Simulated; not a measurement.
A structure of PtS2 on HfS2 (HfS2 octahedral (1T); PtS2 octahedral (1T); facing atoms over hollows or bridges; layers strained to one cell) off equilibrium:

```xyz
6
Lattice="3.6177 0.0000 0.0000 -1.8089 3.1330 0.0000 0.0000 0.0000 26.4600" Properties=species:S:1:pos:R:3 pbc="T T T"
S      1.8089     1.0443     9.0000
Hf     0.0000     0.0000    10.4500
S      0.0000     2.0887    11.9000
S      1.8089     1.0443    15.0000
Pt     0.0000     2.0887    16.2300
S      0.0000     0.0000    17.4600
```

The numbers are results of PBE+D3(BJ) (plane waves to 420 eV, PAW), not measurements. Scalar-relativistic, without spin–orbit coupling. Its k-point mesh 9×9×1, Fermi–Dirac width 0.01 eV. A dipole correction is on.

**Question.** What forces act on the atoms (eV/Å, in the order given)?

**Answer.** 
| atom | Fx | Fy | Fz |
|---|---|---|---|
| S1 | 0.000 | 0.000 | -0.058 |
| Hf2 | 0.000 | 0.000 | 0.039 |
| S3 | 0.000 | 0.000 | 0.109 |
| S4 | 0.000 | 0.000 | 0.344 |
| Pt5 | 0.000 | 0.000 | -0.064 |
| S6 | 0.000 | 0.000 | -0.369 |
